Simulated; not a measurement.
Consider Sr in the fcc (Cu type) structure (space group Fm-3m, No. 225).

```
CELL_PARAMETERS angstrom
      0.00000     3.01445     3.01445
      3.01445     0.00000     3.01445
      3.01445     3.01445     0.00000
ATOMIC_POSITIONS crystal
  Sr 0.00000 0.00000 0.00000
```

Cartesian axes are those of the cell as printed.

The values are results of PBE (PAW, no SOC), earlier PAW set, not measurements.

It is then changed as follows: a free-standing slab of 4 layers (4 atoms, 1 a layer) is cut normal to [111], with 15 Å of vacuum and the in-plane cell held at bulk.

Q: How does this affect the change of the spacing d23 from its bulk value of 3.481 Å?

A: The change of the spacing d23 from its bulk value of 3.481 Å amounts to -0.3 %.

Q: Estimate the effect on the excess energy per area of both faces.

A: The excess energy per area of both faces (slab less bulk energy over the cell's area: twice a surface energy) is 0.69 J/m² (uncertain by up to 0.04 J/m²).

Q: Estimate the effect on the change of the spacing d12 from its bulk value of 3.481 Å.

A: The change of the spacing d12 from its bulk value of 3.481 Å amounts to -2.6 %.

The excess energy carries the mismatch between the slab's and the bulk's meshes. Whether these cells are dynamically stable was not tested.
